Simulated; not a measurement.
The parent structure is Mg in the hcp (Mg type) structure (space group P6_3/mmc, No. 194; a = 3.175 Å, c = 5.163 Å; relaxed with 0.1 eV smearing). Axes: x lies along a and z along c of the hexagonal cell.

Level of theory: PBEsol, PAW, cutoff 420 eV, no SOC.

Base values:

The pressure is 0.0 GPa.

The change: biaxial strain −3.00 %, plane normal [001], relaxed out of plane (Cartesian); in-plane vectors clamped, the third vector and the atoms free.

Predict the new pressure.

The pressure (mean of the normal stresses, compression positive) goes from zero to 2.0 GPa.

What does the calculation give for the out-of-plane strain after the change?

The out-of-plane strain is +1.59 %.

No phonon test of stability was made.
